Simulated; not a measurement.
**Worked sum: energy of configuration A over configuration B**

This concerns the energy of configuration A over configuration B. The value is E(A) − E(B).

A: a supercell of 72 sites of SiC (4H, P6₃mc) with H off the lattice sites (3 Si at 1.93 Å and 6 C at 2.14–2.29 Å); an odd number of electrons; spin state with PBE: net moment 1.0 μB a cell.

B: a supercell of 72 sites of SiC (4H, P6₃mc) with H off the lattice sites (1 C at 1.12 Å); an odd number of electrons; spin state with PBE: no moments. The odd electron sits in the conduction band, which it fills partly, so this cell is metallic and its energy depends on cell size and k-mesh.

The program with PAW potentials; structures come from PBE relaxations, nuclei static, no net charge. The program runs with its default PAW set. Larger cells are relaxed from a start prepared with the learned potential CHGNet, on a coarser mesh till forces fall under 0.03 eV/Å, which some starts already meet. A dispersion term (D3(BJ), or D4 for r2SCAN) was computed beside these levels and is taken off wherever the name lacks it. Space groups of crystals are read within 0.01 Å. No search over spin orders was made beyond those shown. Cell A has symmetry P3m1 within 0.02 Å and got no random move, so less symmetric positions, which may lie lower, weren't tried. Cell B has symmetry Cm within 0.02 Å and got no random move, so less symmetric positions, which may lie lower, weren't tried.

Total energies of the cells in eV, at zero smearing width. They compare only within one column; the weights balance every element.

| cell | atoms | weight | PBE |
|---|---|---|---|
| A: SiC:H_i | 73 | +1 | -31950.88032 |
| B: SiC:H_i | 73 | −1 | -31950.42444 |

PBE: (-31950.88032) − (-31950.42444) = -0.456 eV. This is on a 3×3×2 k-mesh. On a 2×2×2 mesh the same cells have -31950.693 eV (A) and -31950.348 eV (B), which lie closer together, so the order holds but the size of the difference isn't converged.

What follows from the PBE value, taken at face value for neutral cells of this size (in a real crystal B can give its electron away, and the balance then depends on the Fermi level): With equal degeneracies and no entropy terms, the ratio of A to B in equilibrium is exp(−ΔE/k_BT) with ΔE = -0.456 eV: 4.6×10^7 at 300 K and 200 at 1000 K.
